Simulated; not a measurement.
Take Mg2Sn (space group Fm-3m, No. 225; a = 6.7460 Å) as the base.

All numbers come from PBEsol, without spin-orbit coupling.

Base values:

The pressure comes out as 0.0 GPa and the band gap comes out as zero.

Now apply this change: the cell is scaled by 1.0123 in all directions, atoms relaxed at fixed cell.

Problem. How does this affect the pressure, energy relative to the base and band gap?

Solution. The pressure goes from zero to -1.5 GPa; the energy rises by 4.5 meV/atom; the band gap stays zero.

The cells carry an imposed strain or load. Stability against distortions was not tested.
